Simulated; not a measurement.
```
Mg2Sn
1.0
    0.00000     3.37302     3.37302
    3.37302     0.00000     3.37302
    3.37302     3.37302     0.00000
Sn Mg
1 2
Direct
  0.00000   0.00000   0.00000
  0.25000   0.25000   0.25000
  0.75000   0.75000   0.75000
```

Spin-orbit coupling is not included.

**Question.** What linear thermal expansion coefficient does quasi-harmonic lattice dynamics on DFT at the PBEsol level give at 800 K, and what isobaric heat capacity per mole of formula units and Grüneisen parameter?

**Answer.** α = 22.7 × 10⁻⁶ K⁻¹; C_P = 81.2 J/(mol K); γ = 1.51. No phase change or melting is allowed for: the numbers belong to this structure as given.

The PAW data sets were generated under PBE and serve the other functionals too.
